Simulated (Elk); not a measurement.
Short convergence ladders for Ir (Fm-3m, 1 atom in the cell)

```yaml
crystal:
  lattice:
    - [0.00000, 1.91040, 1.91040]
    - [1.91040, 0.00000, 1.91040]
    - [1.91040, 1.91040, 0.00000]
  atoms:
    - { symbol: Ir, position: [0.00000, 0.00000, 0.00000] }
```

Base method: PBE, all-electron FP-LAPW, Elk's shipped species files, APW+lo basis with extra local orbitals (Elk 10.2.4).

Base settings: xctype = 20; rgkmax = 8; swidth = 0.00367493 Ha; ngridk = 15 15 15; gmaxvr = 14 1/bohr; nxlo = 2; lorbcnd = true; rmtscf = 0.86; lmaxi = 3; maxscl = 100.

**The width of Fermi-Dirac smearing**

In this ladder: ngridk = 24 24 24.

Narrow widths need finer meshes than wide ones, so the last steps can hold mesh noise.

Only quantities that move along the ladder and can be compared are tabulated. The force on the single atom is zero by symmetry.

```csv
swidth,free energy less the last step's (meV/atom),energy extrapolated to zero width less the last step's (meV/atom)
0.0367493 Ha,-1471.47,-89.00
0.0183747 Ha,-373.64,-2.29
0.0110248 Ha,-123.51,2.86
0.00734986 Ha,-45.45,1.20
0.00367493 Ha,0.00,0.00
```

Widest swidth that holds the energy extrapolated to zero width within 2 meV/atom: not settled: the last two steps still differ by 1.2 meV/atom, over half the tolerance, so the ladder does not show it.

Widest swidth that holds the free energy within 5 meV/atom: not settled: the last two steps still differ by 45 meV/atom, over half the tolerance, so the ladder does not show it.

The extrapolation to zero width removes most of the smearing's effect on the energy.

**The width of Methfessel-Paxton smearing**

In this ladder: ngridk = 24 24 24; stype = 1.

Narrow widths need finer meshes than wide ones, so the last steps can hold mesh noise.

Only quantities that move along the ladder and can be compared are tabulated.

```csv
swidth,total energy (no entropy term) less the last step's (meV/atom)
0.0367493 Ha,7.80
0.0183747 Ha,-5.22
0.0110248 Ha,-0.29
0.00734986 Ha,-0.57
0.00367493 Ha,-0.04
0.00183747 Ha,0.00
```

Widest swidth that holds the total energy (no entropy term) within 1 meV/atom of the last step, with all finer ones: 0.0110248 Ha; the step before is off by 5.2 meV/atom.

On the base run: the starting cell has typed, rounded lattice constants, without a prior relaxation at this level. Its lattice was rescaled by up to half a per cent. Spin polarisation is off. Values depend on the basis (sphere radii, cutoffs, local orbitals), which need not be converged.

Left out of this page: 4 runs of the series outside the window shown, repeating another row's setting, or not comparable.
